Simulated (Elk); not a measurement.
## How far to go with the k-point mesh: As (R-3m, 2 atoms in the cell)

```xyz
2
Lattice="3.6988 -1.8894 0.0000 3.6988 1.8894 0.0000 2.7336 0.0000 3.1270" Properties=species:S:1:pos:R:3 pbc="T T T"
As     2.3476     0.0000     0.7246
As     7.8314     0.0000     2.4172
```

Method: PBE, all-electron FP-LAPW, Elk's shipped species files, LAPW+lo basis (Elk).

Base settings: xctype = 20; rgkmax = 7.5; stype = 3; swidth = 0.00367493 Ha; ngridk = 5 5 5; gmaxvr = 16 1/bohr; nxoapwlo = 1.

Only quantities that move along the ladder and can be compared are tabulated.

Core times come from one kind of shared machine, to one figure; runs under 30 s give none.

The starting cell has typed, rounded lattice constants, without a prior relaxation at this level. Its lattice was rescaled by up to half a per cent. One atom was moved a little off its site on purpose. Values depend on the basis (sphere radii, cutoffs, local orbitals), which need not be converged. Without a gap this mesh is coarse (it stands for a supercell whose shortest vector is 19 Å).

```tsv
ngridk	free energy less the last step's (meV/atom)	core time / last (rough)
2 2 2	986.69	–
3 3 3	-56.79	–
4 4 4	-31.04	–
5 5 5	-23.02	–
7 7 7	-10.98	–
9 9 9	-4.67	–
11 11 11	-1.82	0.2
14 14 14	-0.36	0.5
17 17 17	-0.08	0.8
18 18 18	0.00	1
```

Coarsest ngridk that holds the free energy within 0.5 meV/atom of the last step, with all finer ones: 14 14 14; the step before is off by 1.8 meV/atom.
